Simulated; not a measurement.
Sensitivity of a calculation on SnSe (Pnma, 8 atoms in the cell) to its settings

```yaml
crystal:
  lattice:
    - [11.43700, 0.00000, 0.00000]
    - [0.00000, 4.04579, 0.00000]
    - [0.00000, 0.00000, 4.60924]
  atoms:
    - { symbol: Sn, position: [0.61879, 0.75000, 0.37655] }
    - { symbol: Sn, position: [0.38121, 0.25000, 0.62345] }
    - { symbol: Sn, position: [0.88121, 0.25000, 0.87655] }
    - { symbol: Sn, position: [0.11879, 0.75000, 0.12345] }
    - { symbol: Se, position: [0.14855, 0.25000, 0.50918] }
    - { symbol: Se, position: [0.85145, 0.75000, 0.49082] }
    - { symbol: Se, position: [0.35145, 0.75000, 0.00918] }
    - { symbol: Se, position: [0.64855, 0.25000, 0.99082] }
```

Base run A: HSE06, default PAW files made with PBE, self-consistent single point.

Its settings: basis.ecutwfc = 420 eV; kpoints.mp_grid.grid = 1 3 3; hamiltonian.xc = hse06; hamiltonian.pseudopotentials = {kind: paw} (the program's default PAW files); scf.occupations.method = fermi_dirac; scf.occupations.width = 0.02 eV.

The starting cell comes from a database of computed structures (which also holds hypothetical and non-ambient phases and stackings), without a prior relaxation at this level. Its lattice was rescaled by a random factor within 2.5 % of one. The base run's pressure of about 3 GPa holds for its coarse k-mesh only, and doesn't settle how far the cell is from its equilibrium volume. The program's pressure includes its estimate of the finite-basis (Pulay) stress.

ΔF is the free energy per atom less that of run A. A dash stands where there is no value to compare (another energy zero or no entropy term, no result, no spin, no clean gap, or a mesh too coarse for one). Absolute energies have different zeros for different potentials, functionals, Hubbard and dispersion terms and are not compared across them.

Run A gave: pressure (GPa) 3.36; largest force (eV/Å) 0.193; gap on the mesh (eV) 1.137.

Runs:
- B: hamiltonian.xc: hse06 → pbesol [PBEsol]
- C: hamiltonian.xc: hse06 → pbe0 [PBE0]
- D: kpoints.mp_grid.shift: default → 0.5 0.5 0.5
- E: scf.convergence.dr2_threshold: default (1e-07 eV) → 1e-12 eV
- F: scf.self_checks: default → high
- G: scf.mixing.preconditioner: default (the program chose none) → resta; scf.mixing.eps_inf: default → 3
- H: scf.exx.singularity: default → gygi_baldereschi
- I: scf.mixing.algorithm: default (the program chose MSR1) → anderson; scf.mixing.beta: default → 1

### Question
What does run C change against A?

### Answer
The pressure stays at 3.36 GPa, the largest force goes from 0.193 to 0.173 eV/Å and the gap on the mesh goes from 1.137 to 1.765 eV.

### Question
What does run D change against A?

### Answer
The free energy drops by 117 meV/atom, the pressure goes from 3.36 to 2.25 GPa, the largest force goes from 0.193 to 0.559 eV/Å and the gap on the mesh goes from 1.137 to 2.843 eV. Only the sampled k-points differ, so these changes are sampling errors: a 1 3 3 mesh is too coarse for this cell, and neither run's values are converged. The shifted mesh leaves out Γ, and a gap on the mesh sees only the points it samples.

```
run  ΔF (meV/atom)  pressure (GPa)  largest force (eV/Å)  gap on the mesh (eV)
---  -------------  --------------  --------------------  --------------------
A             0.00            3.36                 0.193                 1.137
B                –            1.95                 0.301                 0.647
C                –            3.36                 0.173                 1.765
D           -117.3            2.25                 0.559                 2.843
E             0.00            3.36                 0.193                 1.137
F             0.00            3.36                 0.193                 1.137
G             0.00            3.36                 0.193                 1.137
H                –            3.33                 0.194                 1.141
I             0.00            3.36                 0.193                 1.137
```

Keys are those of the program.
